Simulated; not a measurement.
## How well does each level of theory give the magnetic moment of L1₂ (Cu3Au-type) Pt3Co?

Reference value: 1.64 μB (measured, temperature not stated, Co site; as tabulated in Paudyal et al. (2004), arXiv:cond-mat/0312215).

Question: Put these levels in order of the magnetic moment that they give for L1₂ (Cu3Au-type) Pt3Co, smallest first: PBEsol, r²SCAN, r²SCANh.

Answer: PBEsol (1.92 μB), r²SCAN (2.25 μB), r²SCANh (2.41 μB)

Unless a cell is named, each level is at its own relaxed cell (PBEsol 14.05, r²SCANh 14.50 Å³/atom).

Differences against the reference: PBEsol +0.28 μB, r²SCAN +0.61 μB, r²SCANh +0.77 μB.

Computed moments are spin moments: for ferromagnetic elements the cell's total per atom, else within a sphere about the site; measured ones can hold an orbital part. Other magnetic orders were not compared. Spin-polarised runs: PBEsol (parallel moments), r²SCANh (parallel moments), r²SCAN (parallel moments). Density-functional levels without +SOC have no spin–orbit coupling. Values are at the level's own equilibrium cell; r²SCAN at the measured cell. Cutoffs and k meshes differ between the levels. The program's density-functional and Hartree–Fock values are scalar-relativistic unless marked +SOC, with PAW data made under PBE.

Differences are worked out from the printed values.
